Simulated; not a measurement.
## MgS: energy against volume

MgS (rock salt, Fm-3m, 17.879 Å³/atom at rest, cube axes along x, y and z) under an equal strain ε along all three axes. PBE in a plane-wave DFT program (PAW, default set), 420 eV, 11×11×11 Γ-centred mesh, Fermi-Dirac smearing 0.05 eV; ions are relaxed within the symmetry of each cell.

Here V stands for volume and E for E less E0.

| volume (Å³/atom) | E less E0 (meV/atom) | pressure (GPa) |
|---|---|---|
| 16.827 | 15.83 | 5.08 |
| 17.086 | 8.77 | 3.68 |
| 17.348 | 3.84 | 2.38 |
| 17.612 | 0.95 | 1.15 |
| 17.879 | 0.00 | 0.00 |
| 18.148 | 0.91 | -1.07 |
| 18.421 | 3.59 | -2.07 |
| 18.695 | 7.97 | -3.01 |
| 18.973 | 13.96 | -3.89 |
| 19.537 | ? | ? |

**Question.** Using the third-order Birch-Murnaghan form, a cubic in V^(-2/3), estimate the missing E at V = 19.537 from the other rows, showing the fit.

**Answer.** With u = V^(-2/3) - 0.146, the rows have u = 0.006287, 0.004744, 0.003222, 0.001727, 0.000253, -0.001196, -0.002630, -0.004034, -0.005425. Least squares gives E = 0.029 - 216.5·u + 433863·u² + 53122·u³. Residuals (row less fit): 0.000, -0.002, 0.003, 0.001, -0.002, 0.002, -0.008, 0.011, -0.004; standard error 0.007 (degrees of freedom: 5). Its minimum lies at u = 0.000249, so V0 = (0.146249)^(-3/2) = 17.88. There d²E/du² = 867800, so B0 = (4/9) × 17.88^(-7/3) × 867800 × 0.160218 = 73.9 GPa (the last factor turns the table's units into GPa). At the withheld row, u = -0.008143, so E = 0.029 - 216.5 × (-0.008143) + 433863 × (-0.008143)² + 53122 × (-0.008143)³ = 30.532 meV/atom. The calculation gives 30.49 meV/atom, 0.042 meV/atom below the prediction (0.1 % of the range of E in the table). The row lies outside the fitted rows, so this is an extrapolation. From the scatter of the fitted rows alone, a prediction at this place has a standard error of 0.027 meV/atom, so the miss is 1.6 times that.

Other structures, which can take over under pressure, weren't tried. Rows are the converged runs of the series near zero and its far end; series whose fitted rows scatter by over a few per cent of the range, as at a crossing or softening among them, aren't shown in this form.
